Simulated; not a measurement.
# Pt, response to strain

Take Pt in the fcc (Cu type) structure (space group Fm-3m, No. 225; a = 3.972 Å; relaxed with 0.1 eV smearing) as the base. Axes: x, y, z lie along the cube axes.

Strains are applied to the cell and any free atomic positions relax.

Method: PBE, PAW, 420 eV (spin-orbit coupling left out).

Notes on the quantities. energy relative to the base: free energy F.

| uniaxial strain ε_zz (%) | energy relative to the base (meV/atom) |
|---|---|
| 0 | 0.0 |
| 0.5 | 0.4 |
| 1 | 1.5 |
| 1.5 | 3.3 |
| 2 | 5.8 |
| 2.5 | ? |
| 3 | 12.7 |

Task: Fit ΔE = Aε² + Bε³ (ε in %) to the rows shown and predict the withheld row.

Result: Least squares on the printed values gives A = 1.53 and B = -0.039 meV/atom (largest residual 0.0 meV/atom); this predicts 8.9 meV/atom, and the run gives 8.9 meV/atom, in agreement.

No phonon test of stability was made. The final runs are not spin-polarised. Pt lies near a magnetic instability that expansion can trigger; it was not tested.
